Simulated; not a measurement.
## hypothetical diamond Mo with two functionals, pressure 0.3 GPa

The reference is Mo in the diamond structure (space group Fd-3m, No. 227; a = 5.687 Å; a hypothetical phase, not in the database extracts checked).

(Cell as relaxed with PBE.)

Levels (PAW): PBE (420 eV, spin-orbit coupling left out); PBEsol (420 eV, without spin-orbit coupling).

Each level relaxes its own structure.

```
base                      PBE    PBEsol
-------------------  --------  --------
volume per atom      23.00 Å³  22.08 Å³
lattice parameter a   5.687 Å   5.611 Å
band gap                 zero      zero
```

The change: a hydrostatic pressure of 0.3 GPa.

| quantity | PBE | PBEsol |
|---|---|---|
| volume per atom | 22.93 Å³ | ? |
| band gap | zero | ? |

Task: What does PBEsol give?

Result: 
- volume per atom, PBEsol: 22.02 Å³
- band gap, PBEsol: zero

PBE's volume per atom lies 0.91 Å³ above PBEsol's (4.1 %); the two agree on the band gap. Neither level is exact; PBEsol is the comparison here, not a measurement.

Load acts through the strain it causes; cell and atoms are relaxed under it. Stability against distortions was not tested. The final runs are not spin-polarised.
